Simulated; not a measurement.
A calculation on BN (P6₃/mmc, No. 194; start mp-7991; flat layers stacked with N directly above N, a hypothetical stacking unlike ordinary hexagonal BN, where B sits above N) returned lattice constant a 2.488 Å, lattice parameter c 7.087 Å, equilibrium volume per atom 9.50 Å³/atom.

Task: Which level of theory produced these numbers?
(A) LDA
(B) PBE-D4
(C) PBE-D3(BJ)
(D) PBEsol

Result: A, LDA

The others give: PBE-D3(BJ) 2.506 Å, 7.098 Å, 9.65 Å³/atom; PBE-D4 2.506 Å, 7.024 Å, 9.55 Å³/atom; PBEsol 2.504 Å, 8.063 Å, 10.94 Å³/atom.

Unless a cell is named, each level is at its own relaxed cell (LDA 9.50, PBE-D3(BJ) 9.65, PBE-D4 9.55, PBEsol 10.94 Å³/atom).

Caveats: the relaxation could not lower the start's symmetry, so the cell can be a saddle point above a distorted one (PBE-D3(BJ), PBE-D4, PBEsol, LDA). The program's density-functional and Hartree–Fock values are scalar-relativistic unless marked +SOC, with PAW data made under PBE.

A start named mp-… is a Materials Project structure, which can be a computed phase never made.
